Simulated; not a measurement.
# A computed series for CuRhO2: response to strain

Take CuRhO$_{2}$ (space group R-3m, No. 166) as the base.

```
CELL_PARAMETERS angstrom
      1.53562     0.88659     5.63830
     -1.53562     0.88659     5.63830
      0.00000    -1.77318     5.63830
ATOMIC_POSITIONS crystal
  Cu 0.00000 0.00000 0.00000
  Rh 0.50000 0.50000 0.50000
  O  0.89235 0.89235 0.89235
  O  0.10765 0.10765 0.10765
```

Cartesian axes are those of the cell as printed.

Strains are applied to the cell and any free atomic positions relax; under biaxial strain the out-of-plane vector relaxes too.

Calculations: PBEsol, PAW, 420 eV (without spin-orbit coupling).

| change | smallest direct gap | volume per atom | gap character |
|---|---|---|---|
| base | 1.03 eV | 11.51 Å³ | indirect, S₂–F (13 % along) → k = (0.083, 0.417, 0.417) in the run's primitive reciprocal basis |
| biaxial strain −1.08 %, plane normal [001], relaxed out of plane | ___ | ___ | indirect, S₂–F (13 % along) → k = (0, 1/3, -0.417) in the run's primitive reciprocal basis |
| biaxial strain −0.93 %, plane normal [001], relaxed out of plane | 0.98 eV | 11.39 Å³ | indirect, S₂–F (13 % along) → k = (0, 1/3, -0.417) in the run's primitive reciprocal basis |
| tensor shear ε_xy = +0.84 % | 1.02 eV | 11.51 Å³ | indirect, k = (0.417, 0.083, -1/3) in the run's primitive reciprocal basis → k = (0.083, 0.417, 0.417) in the run's primitive reciprocal basis |

Task: Complete the table.

Result: 
- biaxial strain −1.08 %, plane normal [001], relaxed out of plane, smallest direct gap: 0.97 eV
- biaxial strain −1.08 %, plane normal [001], relaxed out of plane, volume per atom: 11.37 Å³

No phonon test of stability was made. No Hubbard U is applied. All final runs are without spin polarisation. k-point labels follow each cell's own Brillouin zone. The biaxially strained runs use another choice of primitive vectors than the base: their (0, 1/3, -0.417) and the base's (0.083, 0.417, 0.417) are equivalent by symmetry, so the conduction-band edge doesn't move to another kind of point.
